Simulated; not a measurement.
## Response to strain in TiB2

The parent structure is TiB2 (space group P6/mmm, No. 191).

```
TiB2
1.0
    3.01738     0.00000     0.00000
   -1.50869     2.61313     0.00000
    0.00000     0.00000     3.18507
Ti B
1 2
Cartesian
  0.00000   0.00000   0.00000
  0.00000   1.74209   1.59254
  1.50869   0.87104   1.59254
```

Cartesian axes are those of the cell as printed.

Strains are applied to the cell and any free atomic positions relax; under biaxial strain the out-of-plane vector relaxes too; under stress the whole cell relaxes.

Level of theory: PBEsol (plane waves to 420 eV, PAW, no spin-orbit coupling).

Notes on the quantities. pressure: mean of the normal stresses, compression positive.

```tsv
change	pressure	shortest interatomic distance	space group
base	0.0 GPa	1.742 Å	P6/mmm (No. 191)
biaxial strain −4.37 %, plane normal [001], relaxed out of plane	24.0 GPa	1.666 Å	P6/mmm (No. 191)
biaxial strain −0.51 %, plane normal [001], relaxed out of plane	2.4 GPa	1.733 Å	P6/mmm (No. 191)
biaxial strain +0.22 %, plane normal [001], relaxed out of plane	-1.0 GPa	1.746 Å	P6/mmm (No. 191)
biaxial strain +2.84 %, plane normal [001], relaxed out of plane	-11.8 GPa	1.792 Å	P6/mmm (No. 191)
biaxial strain +4.37 %, plane normal [001], relaxed out of plane	-17.3 GPa	1.818 Å	P6/mmm (No. 191)
isotropic strain +4.99 %	-29.5 GPa	1.829 Å	P6/mmm (No. 191)
tensor shear ε_xy = +1.58 %	…	…	P2/m (No. 10)
uniaxial stress, 2 GPa compression along z	–	1.743 Å	P6/mmm (No. 191)
uniaxial stress, 0.5 GPa tension along x	–	1.742 Å	Cmmm (No. 65)
```

Question: Some entries are withheld; estimate them.

Answer: 
- tensor shear ε_xy = +1.58 %, pressure: 0.2 GPa
- tensor shear ε_xy = +1.58 %, shortest interatomic distance: 1.725 Å

The mesh was chosen for an insulator and is coarse for the gapless case. Without a gap, meshes like the base's 13×13×10 leave anisotropic stresses uncertain by several tenths of a GPa, and small strain energies with them. Stability under load was not tested beyond the relaxation. The final runs are not spin-polarised.

The program is a quantum-chemistry and plane-wave code.
